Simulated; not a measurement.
Consider Y3Si5 (space group P-62m, No. 189; a = 6.502 Å, c = 4.151 Å; a hypothetical phase, not in the database extracts checked).

Now apply this change: an isotropic linear strain of +3.17 %, atoms relaxed at fixed cell.

Levels (PAW): PBEsol (420 eV, spin-orbit coupling left out); r2SCAN (500 eV, spin-orbit coupling left out).

The geometry is relaxed with PBEsol.

| Property | Value |
|---|---|
| PBEsol pressure | -6.7 GPa |

With r2SCAN at the same geometry, the pressure grows by 2.3 GPa to -4.4 GPa.

Single points use the geometry relaxed with PBEsol. Their cutoffs differ, which shifts pressures a little. No phonon test of stability was made. The final runs are not spin-polarised. An odd electron count without spin: Y3Si5.
